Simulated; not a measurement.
Consider this model of amorphous Ga24O38Si.

```
CELL_PARAMETERS angstrom
      9.25368     0.00000     0.00000
      0.00000     9.25368     0.00000
      0.00000     0.00000     9.25368
ATOMIC_POSITIONS crystal
  Ga 0.92852 0.63599 0.77979
  Ga 0.06525 0.32059 0.85303
  Ga 0.68080 0.61053 0.24542
  Ga 0.16922 0.49955 0.57486
  Ga 0.95139 0.07593 0.40515
  Ga 0.62278 0.94985 0.22650
  Ga 0.26679 0.07909 0.91230
  Ga 0.86727 0.39548 0.34385
  Ga 0.71382 0.42141 0.96138
  Ga 0.79685 0.79755 0.48092
  Ga 0.49664 0.36586 0.44841
  Ga 0.08551 0.62135 0.24780
  Ga 0.34233 0.36662 0.09929
  Ga 0.17580 0.86006 0.50810
  Ga 0.43616 0.39319 0.79819
  Ga 0.87627 0.13823 0.08411
  Ga 0.72453 0.24074 0.62779
  Ga 0.38940 0.67253 0.26200
  Ga 0.49326 0.98741 0.53182
  Ga 0.63279 0.69585 0.75039
  Ga 0.94458 0.02133 0.71734
  Ga 0.59882 0.03210 0.88107
  Ga 0.29791 0.11519 0.28239
  Ga 0.34096 0.77310 0.77110
  O  0.03262 0.69217 0.06809
  O  0.91627 0.18271 0.57536
  O  0.05674 0.47637 0.39433
  O  0.85312 0.67265 0.32937
  O  0.26658 0.54556 0.16476
  O  0.53134 0.84727 0.85115
  O  0.92696 0.21724 0.26217
  O  0.79899 0.66289 0.63295
  O  0.15428 0.04404 0.39809
  O  0.89137 0.29387 0.95592
  O  0.51228 0.41532 0.00277
  O  0.77980 0.96506 0.35039
  O  0.25449 0.16608 0.09422
  O  0.23190 0.87164 0.93501
  O  0.17858 0.69236 0.64284
  O  0.21817 0.75218 0.34068
  O  0.45228 0.60358 0.75866
  O  0.32472 0.92834 0.62997
  O  0.64463 0.36194 0.76891
  O  0.56035 0.76040 0.17459
  O  0.09989 0.12539 0.80416
  O  0.75393 0.06749 0.76226
  O  0.51917 0.56006 0.36619
  O  0.76522 0.60977 0.90178
  O  0.00243 0.98496 0.07754
  O  0.39010 0.29341 0.29305
  O  0.97341 0.90249 0.54624
  O  0.02191 0.46405 0.72007
  O  0.43971 0.14673 0.84662
  O  0.60759 0.82889 0.55571
  O  0.71261 0.37734 0.46776
  O  0.54738 0.17609 0.54407
  O  0.76635 0.44976 0.16790
  O  0.24972 0.37823 0.90419
  O  0.68243 0.06293 0.06970
  O  0.44822 0.98346 0.32507
  O  0.34056 0.39155 0.59471
  O  0.96861 0.83423 0.83355
  Si 0.05690 0.84533 0.98920
```

Methods: PBE, scalar-relativistic without spin-orbit coupling; r2SCAN, scalar-relativistic without spin-orbit coupling; HSE06, scalar-relativistic without spin-orbit coupling. Neutral PBE cell, which sets geometry, pressure and energy: sampling: a 2×2×2 Γ-centred mesh; Fermi-Dirac width 0.02 eV; no spin polarisation. Exact exchange is cut at the faces of this 9 Å cell, which leaves hybrid gaps a finite-size error.

A CHGNet melt-quench gave the starting glass, which DFT then relaxed. O atoms were pushed apart during the dynamics, to hinder bonds among them. The hot cell started wider than the set density and was brought back towards it in steps. It is the lowest in DFT energy of 2 quenches. It is a model cell: composition and starting density were chosen by hand, and all elements were melted together. No dispersion term was used. Cooling ran many orders faster than in experiment, which tends to leave more defects and strain. Values belong to this one cell and scatter from quench to quench. The volume was free in the relaxation, at fixed shape.

### Question
Give the pressure, the energy against reference phases and the spacing of the highest filled and lowest empty levels.

### Answer

Pressure on a 2×2×2 Γ-centred mesh: 1.4 kbar
Largest force and stress component on that mesh (the relaxation ran on the zone centre alone): 0.06 eV/Å and 2.6 GPa
Energy relative to beta Ga2O3 + alpha cristobalite (lowest mix at this level among the phases computed, not always the ambient ones): 0.123 eV/atom
Level gap on a 2×2×2 Γ-centred mesh (PBE): 1.61 eV
Level gap at the zone centre (PBE): 1.62 eV
Level gap at the zone centre (r2SCAN): 2.15 eV
Level gap at the zone centre (HSE06): 3.33 eV
Distance between the nearest levels spread over more than a fifth of the atoms or a third of the atoms of their main element (six at least) (PBE, zone centre): 1.89 eV

### Question
At PBE and the zone centre, how localised are the states just below and above the Fermi level (participation number: the atoms over which a state spreads)?

### Answer
The highest filled state is spread over 9.6 atoms' worth, largest on O43, with weights by element (charge in smoothed Voronoi cells) O 0.96, Ga 0.04, Si 0.00. The lowest empty state is spread over 55.2 atoms' worth, largest on Ga4, with weights by element (charge in smoothed Voronoi cells) O 0.52, Ga 0.47, Si 0.01.

At PBE the levels at the filled edge of the gap are localised (band-tail or defect states), and the nearest spread-out levels lie 1.9 eV apart at the zone centre.

Bonds are counted up to Ga-Ga 2.68 Å, Ga-O 2.42 Å, Ga-Si 2.56 Å, O-O 1.58 Å, O-Si 2.12 Å, Si-Si 2.60 Å. Two cations that share two anions don't count as bonded, nor two that share one unless they lie closer than Ga-Ga 2.61 Å, Ga-Si 2.49 Å, Si-Si 2.38 Å.

Added carriers, by the program with PBE, scalar-relativistic without spin-orbit coupling on the zone centre alone. Charged cells keep the cell fixed and stand in a uniform background, with no image correction, at a width of 0.01 eV; where the count is odd the moment is locked at 1 μB, unless the neutral cell bore moments. Each starts from the undistorted neutral geometry alone. PBE's self-interaction favours spread-out carriers, so it can miss traps that a hybrid finds.

### Question
What happens at PBE when the cell takes an extra electron and the atoms relax?

### Answer
Relaxation lowers the charged cell by 0.01 eV. The largest moves are O25 0.03 Å, O49 0.03 Å, O40 0.02 Å, O44 0.02 Å. The level that holds the added charge spreads over 55.1 atoms' worth, most on Ga4 (weight 0.04): a carrier spread over the cell. No bond crosses its cut-off with a change of over 0.15 Å (metal-metal contacts aside). Made neutral again at that geometry, the cell lies +0.02 eV from the neutral start.

### Question
What happens at PBE when the cell takes a hole and the atoms relax?

### Answer
Relaxation lowers the charged cell by 0.12 eV. The largest moves are Ga20 0.08 Å, O48 0.08 Å, O61 0.08 Å, O53 0.05 Å. The level that was emptied spreads over 10.8 atoms' worth, most on O41 (weight 0.15): a partly localised carrier. No bond crosses its cut-off with a change of over 0.15 Å (metal-metal contacts aside). Made neutral again at that geometry, the cell lies +0.16 eV from the neutral start.
